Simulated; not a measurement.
Start from CsSnI3 in the cubic perovskite structure (space group Pm-3m, No. 221; a = 6.130 Å).

Perturbation: every Cs is replaced by Na; the structure is relaxed again.

Levels (PAW): PBEsol (420 eV, scalar-relativistic without spin-orbit coupling); PBEsol+SOC (420 eV, spin-orbit coupling included).

The geometry is relaxed with PBEsol.

- PBEsol band gap = zero
- PBEsol gap character = absent
- PBEsol pressure = 0.0 GPa

Q: Predict the band gap, gap character and pressure from PBEsol+SOC.

A: The band gap changes from zero to 0.25 eV; the gap character becomes indirect, R → R–M (17 % along) (PBEsol: absent); the pressure remains 0.0 GPa.

Single points use the geometry relaxed with PBEsol. The spin-orbit shifts are approximate. Spin-orbit coupling, missing from the scalar runs, can matter with I. Stability against distortions was not tested. As relaxed here, NaSnI3 is a hypothetical phase, not in the database extracts checked. The runs without spin-orbit coupling are not spin-polarised. Many cubic perovskites are stable only at high temperature; tilts and polar distortions were not tested. The zero or small gap of NaSnI3 and CsSnI3 can change with the level of theory.
